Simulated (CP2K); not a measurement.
CP2K is run on Te₄Mo₃ (R-3, 14 atoms in the cell), and the run fails. The aim is a self-consistent single point with DFT PBEsol, GPW, DZVP-MOLOPT-SR-GTH basis, GTH-PBE potentials (GTH_POTENTIALS).

Cell that was meant: a = 7.1850 Å, b = 7.1850 Å, c = 7.1850 Å, α = 92.25°, β = 92.25°, γ = 92.25°.

Part of the input:

```
      Mo       0.74942000     0.91885000     0.04701000
    &END COORD
    &KIND Te
      BASIS_SET DZVP-MOLOPT-LR-SR-GTH-q6
      POTENTIAL GTH-PBE-q6
    &END KIND
    &KIND Mo
```

Output (repeated stretches shortened):

```
 GLOBAL| Method name                                                        CP2K
 GLOBAL| Project name                                                     te4mo3
 GLOBAL| Run type                                                   ENERGY_FORCE

 *******************************************************************************
 *   ___                                                                       *
 *  /   \                                                                      *
 * [ABORT]                                                                     *
 *  \___/  The requested basis set <DZVP-MOLOPT-LR-SR-GTH-q6> for element <Te> *
 *    |             was not found in the basis set files <BASIS_MOLOPT>        *
 *  O/|                                                                        *
 * /| |                                                                        *
 * / \                                          aobasis/basis_set_types.F:1523 *
 *******************************************************************************

 ===== Routine Calling Stack =====

            3 read_qs_kind
            2 create_qs_kind_set
            1 CP2K
Abort(1) on node 0 (rank 0 in comm 0): application called MPI_Abort(MPI_COMM_WORLD, 1) - process 0
```

**Question.** From the messages shown, name the fault and mend the input.

**Answer.** The fault is a basis or potential name that is not in the library file. The name must match an entry for that element. To fix it, correct the name. The program stopped before any SCF iteration.

An input that runs soundly differs in these lines (not the only fix; some lines may just follow from the change or write a value another way):
```diff
-      BASIS_SET DZVP-MOLOPT-LR-SR-GTH-q6
+      BASIS_SET DZVP-MOLOPT-SR-GTH-q6
```

With that input, the run converged in 19 iterations: free energy E − TS -12903.3038 eV; Fermi level (on the code's own zero) 7.15 eV; pressure -0.48 GPa; largest force (vector length) 0.329 eV/Å (DFT PBEsol, GPW, DZVP-MOLOPT-SR-GTH basis, GTH-PBE potentials (GTH_POTENTIALS)).

On the sound input: the starting cell comes from a database of computed structures (which also holds hypothetical and non-ambient phases and stackings), without a prior relaxation at this level. Spin polarisation is off. Values carry the incompleteness of an atom-centred basis. The potentials were made for another functional than the one used.
